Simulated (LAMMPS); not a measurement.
LAMMPS 22 Jul 2025, classical MD, ReaxFF (ffield.reax.ZnOH): ZnO, 13824 atoms.

- task: MD, nve
- potential: ReaxFF, ffield.reax.ZnOH
- copies of the repeat unit: 12×12×12
- shape (slab and sphere leave vacuum in the box): bulk
- temperature: 800 K
- steps: 150
- timestep: 0.25 fs
- neighbor skin: 2 Å
- neigh_modify: every 1 delay 0 check yes
- thermo: 100
- tolerance of fix qeq/reaxff: 1e-06
- newton: on (default)
- atom_modify sort (bins of 2 Å where set): 1000 (default)
- comm_style: brick (default)
- box: 39.0 × 67.5 × 62.5 Å
- start: generated wurtzite lattice, warmed in an untimed run
- compared values: energy and forces of the first step, drift over the run

Machine: one whole node, Arm Neoverse V2, 96 cores on 1 socket, no SMT, 1 L3 cache group; 94 cores' worth of CPU time may be used.

Wall times, medians of two to five repeats, each run alone on the node (launch to exit). Unless noted, each process is bound to its own block of adjacent cores. The build: PyPI wheel: MPICH, OPENMP and OPT packages; another build can shift the numbers. Scratch files lie in a memory file system. A preparatory run goes ahead and isn't timed.

Started as
```bash
# ahead of the timed run: OMP_NUM_THREADS=1 mpirun -np 48 lmp -in in.warm -log none -nocite
OMP_NUM_THREADS=1 mpirun -np 32 lmp -in in.lmp -log log.lammps -nocite
```
(32 ranks, suffix = none (plain styles) (default)) it takes 8.7 s and 0 neighbour list builds.

Estimate the wall time with suffix = omp.

About 9.9 s (3 runs within 2 %): 1.1× as long. The largest move is in pair forces (Pair): 6.3 s to 7.2 s. Change in the result: energy equal as printed, forces on 48 atoms equal as printed, drift of the total energy 0.074 meV an atom in both runs.
